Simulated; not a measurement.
GaN-ML on MoSe2 (MoSe2 trigonal-prismatic (1H); facing N atop Se, held by symmetry; GaN-ML a predicted or substrate-bound sheet, here free; layers strained to one cell), space group P3m1.

The geometry comes from a PBE+D3(BJ) relaxation.

```yaml
crystal:
  lattice:
    - [3.28228, 0.00000, 0.00000]
    - [-1.64114, 2.84254, 0.00000]
    - [0.00000, 0.00000, 24.69000]
  atoms:
    - { symbol: Se, position: [0.66667, 0.33333, 0.36038] }
    - { symbol: Mo, position: [0.33333, 0.66667, 0.42821] }
    - { symbol: Se, position: [0.66667, 0.33333, 0.49605] }
    - { symbol: Ga, position: [0.33333, 0.66667, 0.64109] }
    - { symbol: N, position: [0.66667, 0.33333, 0.64171] }
```

Computed with HSE06 (plane waves to 420 eV, PAW). No spin–orbit coupling; the runs are not spin-polarised. Its k-point mesh 9×9×1, Fermi–Dirac width 0.01 eV. HSE06 ran on meshes of its own (9×9×1); its edges and gaps are taken over the mesh and over extra points off it, mostly where PBE has its edges. A dipole correction is on.

Task: List the levels next to the gap at (0.333, 0.333, 0.000) of this cell's own (folded) zone, from the top of the valence band (the table ends after a fixed count of bands, which can cut a degenerate set).

Result: 
```tsv
band	E − E_v (eV)
v4	-3.437
v3	-2.589
v2	-0.483
v1	0.000
c1	2.017
c2	3.174
c3	3.858
c4	5.399
```
